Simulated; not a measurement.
## NaNbO3 (P4/mbm, No. 127, 10 atoms in the cell; start mp-4419; a measured phase of this formula has another space group)

All values below come from HSE06 (PAW).

Run with plane-wave cutoff 460 eV, 4×4×6 k mesh (along the axes of the cell as run), Fermi–Dirac smearing 0.01 eV, no spin polarisation, scalar-relativistic PAW data made under PBE.

Cell (relaxed with PBEsol):

```cif
data_Na2Nb2O6
_chemical_formula_sum 'Na2 Nb2 O6'
_space_group_name_H-M_alt 'P 1'
_space_group_IT_number 1
_cell_length_a 5.47729
_cell_length_b 5.47729
_cell_length_c 3.95516
_cell_angle_alpha 90.000
_cell_angle_beta 90.000
_cell_angle_gamma 90.000
loop_
_space_group_symop_operation_xyz
  'x, y, z'
loop_
_atom_site_label
_atom_site_type_symbol
_atom_site_fract_x
_atom_site_fract_y
_atom_site_fract_z
_atom_site_occupancy
Na1 Na 0.00000 0.50000 0.50000 1
Na2 Na 0.50000 0.00000 0.50000 1
Nb1 Nb 0.50000 0.50000 0.00000 1
Nb2 Nb 0.00000 0.00000 0.00000 1
O1 O 0.80203 0.69797 0.00000 1
O2 O 0.19797 0.30203 0.00000 1
O3 O 0.30203 0.80203 0.00000 1
O4 O 0.69797 0.19797 0.00000 1
O5 O 0.00000 0.00000 0.50000 1
O6 O 0.50000 0.50000 0.50000 1
```

| Quantity | Result |
|---|---|
| band gap | 3.02 eV (on the SCF k mesh) |
| smallest direct gap on the k points sampled | 3.34 eV |
| direct gap at Γ | 3.63 eV |

Note: cell and atoms aren't relaxed at this level (largest force component 0.08 eV/Å, pressure -1.7 GPa).

Spin–orbit coupling is not included.

Computed values are for the static lattice.

It cost roughly 4 core-minutes of CPU time.

A start named mp-… is a Materials Project structure, which need not be a measured phase.

The program is an electronic-structure code.
